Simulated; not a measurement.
SiO2 (C2/c, No. 15), treated with PBEsol (plane waves, PAW).

Settings: plane-wave cutoff 520 eV, 10×10×10 k mesh, Fermi–Dirac smearing 0.05 eV, scalar-relativistic PAW data made under PBE.

Shape and atoms are relaxed at each volume.

Pressure at four volumes; x = ln(V/11.697 Å³). One pressure is withheld.

```csv
V (Å³/atom),x,P (GPa)
11.229,-0.0408,3.75
11.697,0.0000,0.00
11.931,0.0198,-1.76
12.165,0.0392,?
```

Pass a parabola P(x) through the three rows shown, estimate the bulk modulus and its pressure derivative near zero pressure, and predict the withheld pressure.

Slopes between the rows: (0.00 − (3.75))/(0.0000 − (-0.0408)) = -91.91 and (-1.76 − (0.00))/(0.0198 − (0.0000)) = -88.89 GPa. Their difference over the span 0.0606 is c = 3.02/0.0606 = 49.8 GPa, so P(x) = 3.75 + (-91.91)(x − (-0.0408)) + 49.8 (x − (-0.0408))(x − (0.0000)). At the middle row B = −dP/dx = −[-91.91 + 49.8 × 0.0408] = 89.9 GPa, and B′ = dB/dP = 2c/B = 1.1. At x = 0.0392 the parabola gives -3.45 GPa; the run gives -3.40 GPa. The Birch–Murnaghan fit to the energies at all volumes has B0 = 89.7 GPa and B′ = 1.4.

Note: the relaxation could not lower the start's symmetry, so the cell can be a saddle point above a distorted one; the bulk modulus comes from volumes at which shape and atoms were relaxed.
